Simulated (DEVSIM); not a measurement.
Structure: isotype n-n heterojunction Al0.2Ga0.8N/GaN, at 350 K.

Layer 1 from the left is Al0.2Ga0.8N, thickness (μm) 0.700, Nd (cm⁻³) 2.1e17, τn (s) 2.4e-9, τp (s) 2.4e-9. Layer 2 from the left is GaN, thickness (μm) 0.180, Nd (cm⁻³) 1e16, τn (s) 2.4e-9, τp (s) 2.4e-9.

Left contact: ohmic. Right contact: ohmic. Voltage is applied to the left contact. Recombination: SRH at mid-gap, radiative. Mobility is μmin + (μ − μmin)/(1 + (N/Nref)^α).

The device is made up for the run: typed textbook-type constants, with dimensions and the other settings drawn at random. Values at 300 K; Nc and Nv go as T^1.5, mobilities as T to minus their exponent, the gap by Varshni's rule with the affinity fixed.

Al0.2Ga0.8N: gap (eV) 3.804, affinity (eV) 3.838, permittivity 9.38, Nc (cm⁻³) 2.3e18, Nv (cm⁻³) 4.6e19, μn (cm²/Vs) 624, μp (cm²/Vs) 30, μn,min 55, μp,min 3, Nref,n 2e17, Nref,p 3e17, αn 1, αp 2, T exponent of μn 1.5, T exponent of μp 2, B (cm³/s) 1e-11, Varshni α (eV/K) 0.00091, Varshni β (K) 830. GaN: gap (eV) 3.43, affinity (eV) 4.1, permittivity 9.5, Nc (cm⁻³) 2.3e18, Nv (cm⁻³) 4.6e19, μn (cm²/Vs) 1200, μp (cm²/Vs) 100, μn,min 55, μp,min 3, Nref,n 2e17, Nref,p 3e17, αn 1, αp 2, T exponent of μn 1.5, T exponent of μp 2, B (cm³/s) 1e-11, Varshni α (eV/K) 0.00091, Varshni β (K) 830.

Model (solved in DEVSIM): 1D drift-diffusion, Boltzmann statistics, complete ionisation; no tunnelling, impact ionisation, image-force lowering or self-heating. Band offsets follow the typed affinities; no thermionic-emission limit at abrupt steps, no polarisation charge.

Problem. What does the simulation give for the potential step across the device at zero bias?

Solution. potential step across the device at zero bias 0.354 V.
